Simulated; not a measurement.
```xyz
32
Lattice="-5.7638 5.7182 5.7182 5.7638 -5.7182 5.7182 5.7638 5.7182 -5.7182" Properties=species:S:1:pos:R:3 pbc="T T T"
Ga     5.7638     2.8591    -2.8591
Ga     5.7638     0.0000     0.0000
Ga     5.7638    -2.8591     2.8591
In     2.8819     5.7182    -2.8591
Ga     0.0000     0.0000     0.0000
In     2.8819     2.8591     0.0000
In     2.8819     0.0000     2.8591
Ga     5.7638     2.8591     2.8591
In     2.8819    -2.8591     5.7182
Ga     0.0000     5.7182     0.0000
Ga     0.0000     2.8591     2.8591
In     2.8819     5.7182     2.8591
Ga     0.0000     0.0000     5.7182
In     2.8819     2.8591     5.7182
In    -2.8819     5.7182     2.8591
In    -2.8819     2.8591     5.7182
P      1.3209    -1.4296     4.2887
P      7.0847     1.4296     1.4296
P      1.3209     4.2887    -1.4296
P     -1.3209     1.4296     4.2887
P      1.3209     1.4296     1.4296
P      4.4429     4.2887     1.4296
P      4.4429     1.4296     4.2887
P     -4.4429     4.2887     4.2887
P     -1.3209     4.2887     1.4296
P      1.3209     7.1478     1.4296
P      1.3209     4.2887     4.2887
P      4.4429    -4.2887     4.2887
P      1.3209     1.4296     7.1478
P      4.4429     4.2887    -4.2887
P      4.4429     1.4296    -1.4296
P      4.4429    -1.4296     1.4296
```

The mixing enthalpy is taken against the end members in the zinc blende type, relaxed in the same cell and mesh.

The numbers are results of PBE (plane waves to 420 eV, PAW), not measurements. No spin–orbit coupling; PBE gaps are too small against experiment. Its k-point mesh 3×3×3, Fermi–Dirac width 0.01 eV.

Problem. Give the composition and order of this alloy cell, and its volume, bond lengths, mixing enthalpy and gap.

Solution. A 32-atom cell of (Ga,In)P started in the zinc blende structure, site fractions Ga 0.500, In 0.500, short-range order -0.33 in the first shell of the mixed sites (0 is random, a negative value favours unlike neighbours), space group P-4m2 at the end, an ordered arrangement that its symmetry holds.
- volume per atom = 23.56 Å³
- Ga–P bonds = 2.415 Å on average, from 2.415 to 2.415 (32)
- In–P bonds = 2.554 Å on average, from 2.554 to 2.554 (32)
- mixing enthalpy per site of the mixed sublattice = 50 meV
- departure of the mean lattice parameter from Vegard's line = under 0.15 %, inside the noise of the relaxations
- PBE gap over the mesh and listed points off it = 0.76 eV
